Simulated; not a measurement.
Consider a (110) superlattice of 1 layers of MgO and 17 of ScN (both in the rock salt type), in-plane lattice that of MgO; the cell holds Mg1O1Sc17N17.

Calculation: PBE (plane waves to 420 eV, PAW). Scalar-relativistic, without spin–orbit coupling; PBE gaps are too small against experiment. Its k-point mesh 10×7×1, Fermi–Dirac width 0.01 eV.

**Question.** Predict its period and gap.

**Answer.** 
- period = 29.52 Å
- in-plane lattice vector = 3.008 Å
- PBE gap of the superlattice over the mesh and listed points off it = closed, bands overlapping by 0.1 eV
